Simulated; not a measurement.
Start from InBi (space group P4/nmm, No. 129; a = 4.9221 Å, c = 4.8601 Å; relaxed with 0.1 eV smearing). Axes: x, y, z lie along a, b, c of the conventional cell.

The values are results of PBE-D3(BJ) (PAW; 420 eV plane waves; without spin-orbit coupling), earlier PAW set, not measurements.

Perturbation: biaxial strain −3.27 %, plane normal [001], relaxed out of plane (Cartesian); in-plane vectors clamped, the third vector and the atoms free.

Q: How does this affect the ratio −ε⊥/ε∥?

A: The ratio −ε⊥/ε∥ amounts to 1.73.

Stability against distortions was not tested.
